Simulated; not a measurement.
An input (PBE-D3(BJ), PAW, 420 eV (without spin-orbit coupling)):

Input:
```yaml
crystal:
  lattice:
    - [3.2790594858, 0, 0]
    - [-1.6395297429, 2.8397488153, 0]
    - [0, 0, 12.7860657265]
  atoms:
    - { symbol: Se, position: [0.3333333333, 0.6666666667, 0.1182738352] }
    - { symbol: W, position: [0.6666666667, 0.3333333333, 0.25] }
    - { symbol: Se, position: [0.3333333333, 0.6666666667, 0.3817261648] }
    - { symbol: Se, position: [0.6666666667, 0.3333333333, 0.6182738352] }
    - { symbol: W, position: [0.3333333333, 0.6666666667, 0.75] }
    - { symbol: Se, position: [0.6666666667, 0.3333333333, 0.8817261648] }
basis: { ecutwfc: 420, ecutrho_ratio: 4, xc_grid: 2, fft_grid_basis: typed }
kpoints: { mp_grid: { grid: [12, 12, 3] } }
hamiltonian:
  xc: pbe
  dispersion: d3bj
  pseudopotentials: { kind: paw }
scf: { occupations: { method: fermi_dirac, width: 0.05 }, convergence: { dr2_threshold: 0.0000000006 } }
output: { forces: true, stress: true }
checkpoint: { write: state.ck, write_every: 1000 }
```

Which set-up lines will the program print for symmetry, k-points, plane waves at Γ and bands?

Space group P63/mmc (ITA 194) with 24 operations, k-points 38 of 432, 2347 plane waves at Γ, 52 bands.

Each relaxation kept the symmetry of its starting cell; stability was not tested.
